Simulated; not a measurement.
**The (115) surface of silicon (in the relaxation like top atoms buckled by 1.1 Å), unpaired: 0 pairs of surface atoms bonded, H on every dangling bond (bottom of the slab: built like the top, H on every dangling bond, free)**

These are PBE (plane waves to 420 eV, PAW) values and carry that method's errors.

Model: 64-atom slab, 14.9 Å thick at the start with caps and adatoms, 4x3x1 mesh, Fermi-Dirac 0.025 eV, dipole correction, 8 atoms held, the rest relaxed; no symmetry held; no spin, no spin-orbit, no U. It is one candidate, not shown to be the stable structure of the face.

| Quantity | Value |
|---|---|
| gap of the slab on its k-mesh | 1.19 eV |
| highest filled level below the top vacuum level | 4.96 eV |
| energy released by relaxation | 1.90 eV |
| cost | around 24 core-minutes (rough) |
